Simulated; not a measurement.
Phonon-limited resistivity of LaPt$_{2}$ (Fd-3m) against temperature in μΩ·cm, PBEsol, DFPT electron-phonon coupling, linearised Boltzmann equation run with an electronic-structure code, harmonic crystal at a fixed cell.

| T | ρ |
|---|---|
| 50 K | 2.80 |
| 77 K | ? |
| 100 K | ? |
| 150 K | 13.9 |
| 200 K | 19.2 |
| 250 K | 24.4 |
| 273 K | 26.9 |
| 300 K | 29.7 |
| 350 K | 35.0 |
| 400 K | 40.4 |
| 500 K | 51.2 |
| 600 K | 62.2 |
| 800 K | 84.8 |

### Question
Complete the blanks.

### Answer

- 77 K, ρ: 5.91
- 100 K, ρ: 8.51

A metal at this level (no band gap). Only scattering by harmonic phonons is included (no impurities, grain boundaries, electron-electron scattering or thermal expansion). Spin-orbit coupling is left out, which matters with elements this heavy. Values near or above 100 μΩ·cm, or paths under about 2 nm, lie near resistivity saturation, where the Boltzmann equation overshoots. Halving the electron mesh (20x20x20) moves the resistivity by up to 2 %. Smearing 0.20 eV; phonons on a 3x3x3 q mesh, which this run doesn't test and which matters most at low temperature.

Formula and space group known from diffraction (Crystallography Open Database), not checked to be the room-temperature form: LaPt2 (Fd-3m).
